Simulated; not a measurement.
## Carrier properties of In$_{2}$O$_{3}$ (Pbcn)

Consider the following.

```
In2O3
1.0
    7.97149     0.00000     0.00000
    0.00000     5.52161     0.00000
    0.00000     0.00000     5.60910
In O
8 12
Direct
  0.11492   0.24766   0.52841
  0.88508   0.75234   0.47159
  0.38508   0.25234   0.02841
  0.61492   0.74766   0.97159
  0.61492   0.25234   0.47159
  0.38508   0.74766   0.52841
  0.88508   0.24766   0.97159
  0.11492   0.75234   0.02841
  0.84964   0.38994   0.60435
  0.15036   0.61006   0.39565
  0.65036   0.11006   0.10435
  0.34964   0.88994   0.89565
  0.34964   0.11006   0.39565
  0.65036   0.88994   0.60435
  0.15036   0.38994   0.89565
  0.84964   0.61006   0.10435
  0.00000   0.95809   0.75000
  0.00000   0.04191   0.25000
  0.50000   0.54191   0.25000
  0.50000   0.45809   0.75000
```

Calculation: PBEsol, rigid bands (plane waves, PAW, scalar-relativistic). Cell: cell and atoms relaxed with PBEsol.

| Property | Result |
|---|---|
| band gap | 0.91 eV |
| electron conductivity mass (300 K, dilute) | 0.152 (x), 0.147 (y), 0.147 (z) mₑ |
| effective density of states N_c (300 K) | 1.4e18 cm⁻³ |
| density-of-states mass, electrons | 0.143 mₑ |
| Seebeck coefficient, n-type 1e19 cm⁻³, 300 K | -89 μV/K |
| best n-type power factor at 300 K for τ = 10 fs (best axis; densities from 1e16 to 1e21 cm⁻³ tried, whether or not they can be reached) | 1.49 μW/(cm·K²) at 3e18 cm⁻³ |

Rigid bands; masses and Seebeck coefficients take one relaxation time τ for all states and one kind of carrier; polarons and phonon drag are left out. Spin-orbit coupling is left out.

In2O3 (Pbcn) is not the form stable at room temperature and pressure; it is a metastable, high-pressure, high- or low-temperature or hypothetical form.
